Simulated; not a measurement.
Cost and result by functional for the adsorption energy of H on the 1x1 (100) surface of rock-salt TiC (cut with top plane C + Ti), one in a 2x2 cell, started at the site 'bridge C-Ti (span 2.2 Å)', in the program (plane waves, PAW). Single points on the PBE structure, on one kind of machine; costs are rough ratios of the slab run's core time (references not counted) to the cheapest single point. r2SCAN's cost holds its higher cutoff (500 against 420 eV). Differences are taken against r2SCAN for comparison alone: no measured value is at hand, so the table doesn't rank accuracy.

Model: 33-atom slab, 6.6 Å thick at the start under the adsorbate (thin: gaps and levels are the slab's own), 5x5x1 mesh, Fermi-Dirac 0.1 eV, dipole correction, 16 atoms held, the rest relaxed; symmetry of the start imposed; no spin, no spin-orbit, no U, no dispersion correction. At the end it is bonded to C. In PBE it is, or lies within 0.03 eV of, the lowest of the starts that converged. These notes are the PBE run's. Adsorption energies are against ½ H2(g). A negative adsorption energy means that the adsorbate is more stable on the surface than in its reference.

```csv
functional,relative cost,adsorption energy (eV),less r2SCAN (eV)
RPBE,1,-0.32,0.19
r2SCAN,2,-0.51,0.00
PBE (the relaxed run's value),–,-0.47,0.04
```

The values span 0.19 eV, while the single points' costs differ by a factor of roughly 2. Differences are of unrounded values.

The program is an electronic-structure code.
